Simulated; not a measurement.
Structure of liquid or glassy (it is in mid-quench) B₁₀C₆Te₃₆ (periodic cell): The frame is taken from the quench, at a set temperature of 978 K (mean kinetic temperature of the ramp that ends there 977 K), run with the CHGNet potential and a short-range wall. The volume is set by the preparation, not predicted. It is a model cell: composition and starting density were chosen by hand, and all elements were melted together. Levels lie close to the Fermi energy in this frame, and no moments were tried. The stretch lasted under a few ps.

```yaml
crystal:
  lattice:
    - [11.21879, 0.00000, 0.00000]
    - [0.00000, 11.21879, 0.00000]
    - [0.00000, 0.00000, 11.21879]
  atoms:
    - { symbol: B, position: [0.48256, 0.38692, 0.96887] }
    - { symbol: B, position: [0.08388, 0.26921, 0.14528] }
    - { symbol: B, position: [0.09548, 0.13646, 0.56926] }
    - { symbol: B, position: [0.92573, 0.51390, 0.18185] }
    - { symbol: B, position: [0.97707, 0.22909, 0.34611] }
    - { symbol: B, position: [0.83539, 0.33003, 0.09724] }
    - { symbol: B, position: [0.99339, 0.24394, 0.50270] }
    - { symbol: B, position: [0.81563, 0.66351, 0.02240] }
    - { symbol: B, position: [0.45540, 0.53186, 0.45120] }
    - { symbol: B, position: [0.74762, 0.90416, 0.79313] }
    - { symbol: C, position: [0.82207, 0.79699, 0.99444] }
    - { symbol: C, position: [0.75800, 0.87916, 0.92595] }
    - { symbol: C, position: [0.92741, 0.38971, 0.17019] }
    - { symbol: C, position: [0.00126, 0.31140, 0.24143] }
    - { symbol: C, position: [0.48381, 0.66135, 0.43331] }
    - { symbol: C, position: [0.77467, 0.24598, 0.02645] }
    - { symbol: Te, position: [0.29087, 0.54324, 0.63463] }
    - { symbol: Te, position: [0.08221, 0.10113, 0.02908] }
    - { symbol: Te, position: [0.60908, 0.93761, 0.04882] }
    - { symbol: Te, position: [0.70250, 0.98468, 0.46538] }
    - { symbol: Te, position: [0.49180, 0.02665, 0.31381] }
    - { symbol: Te, position: [0.58916, 0.76276, 0.31975] }
    - { symbol: Te, position: [0.44728, 0.20499, 0.52453] }
    - { symbol: Te, position: [0.54787, 0.40028, 0.77900] }
    - { symbol: Te, position: [0.05865, 0.61562, 0.07339] }
    - { symbol: Te, position: [0.73762, 0.57659, 0.17692] }
    - { symbol: Te, position: [0.08164, 0.04893, 0.75007] }
    - { symbol: Te, position: [0.30429, 0.02541, 0.59194] }
    - { symbol: Te, position: [0.24651, 0.26972, 0.24587] }
    - { symbol: Te, position: [0.13127, 0.84645, 0.11851] }
    - { symbol: Te, position: [0.81615, 0.57278, 0.54729] }
    - { symbol: Te, position: [0.79190, 0.13440, 0.26090] }
    - { symbol: Te, position: [0.27614, 0.51006, 0.39141] }
    - { symbol: Te, position: [0.14068, 0.31454, 0.61344] }
    - { symbol: Te, position: [0.05196, 0.04445, 0.39839] }
    - { symbol: Te, position: [0.35405, 0.77906, 0.50575] }
    - { symbol: Te, position: [0.08521, 0.58322, 0.81816] }
    - { symbol: Te, position: [0.38113, 0.50613, 0.06138] }
    - { symbol: Te, position: [0.23480, 0.85219, 0.84542] }
    - { symbol: Te, position: [0.92816, 0.84832, 0.72565] }
    - { symbol: Te, position: [0.80902, 0.29609, 0.56299] }
    - { symbol: Te, position: [0.64087, 0.76025, 0.71826] }
    - { symbol: Te, position: [0.54460, 0.37938, 0.35327] }
    - { symbol: Te, position: [0.89517, 0.89617, 0.15725] }
    - { symbol: Te, position: [0.47869, 0.72423, 0.93941] }
    - { symbol: Te, position: [0.61415, 0.30089, 0.07567] }
    - { symbol: Te, position: [0.96755, 0.60055, 0.35339] }
    - { symbol: Te, position: [0.85617, 0.21925, 0.86750] }
    - { symbol: Te, position: [0.39321, 0.02095, 0.95143] }
    - { symbol: Te, position: [0.36942, 0.26603, 0.85414] }
    - { symbol: Te, position: [0.64163, 0.05124, 0.71298] }
    - { symbol: Te, position: [0.82180, 0.53453, 0.87346] }
```

Calculation: PBE-D3(BJ), scalar-relativistic without spin-orbit coupling, PAW (unnamed code default set, large-core Te) (plane waves to 420 eV). Sampling: one k-point at (1/4, 1/4, 1/4); Fermi-Dirac width 0.1 eV; no spin polarisation. One k-point is coarse where levels lie close to the Fermi energy, as here: forces can move by some tenths of an eV/Å on a denser mesh.

Question: What static pressure (without the ions' kinetic part) does the frame have on this sampling and cutoff?

Answer: 2.62 GPa

Question: Which atoms bear the largest forces, and how large is the r.m.s. force component?

Answer: B4 (3.68 eV/Å along [-0.16, 0.93, 0.33]), Te46 (3.23 eV/Å along [-0.68, -0.19, 0.71]), C13 (3.14 eV/Å along [-0.07, -0.99, -0.12]), Te38 (2.66 eV/Å along [-0.50, 0.73, 0.46]), Te33 (2.42 eV/Å along [-0.82, -0.17, -0.54]), B1 (2.34 eV/Å along [0.41, -0.38, -0.83]), C16 (1.91 eV/Å along [0.40, -0.53, -0.75]), B9 (1.89 eV/Å along [0.88, -0.12, -0.46]). The r.m.s. component is 0.89 eV/Å.
